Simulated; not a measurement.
The reference is PbTiO3 in the cubic perovskite structure (space group Pm-3m, No. 221; a = 3.936 Å).

Levels (PAW, earlier PAW set): r2SCAN (500 eV, scalar-relativistic without spin-orbit coupling); HSE06 (420 eV, no spin-orbit coupling).

The geometry is relaxed with r2SCAN.

r2SCAN band gap: 1.93 eV

### Question
Predict the band gap from HSE06.

### Answer
The band gap grows by 0.81 eV to 2.74 eV.

Single points use the geometry relaxed with r2SCAN. HSE06 was sampled on its mesh, a few special points and the semilocal edge points, so its gap is an upper bound. With Pb present, leaving out spin-orbit coupling can change the band edges. No phonon test of stability was made. The final runs are not spin-polarised. Many cubic perovskites are stable only at high temperature; tilts and polar distortions were not tested. This is not the structure that PbTiO3 has at room temperature and ambient pressure.
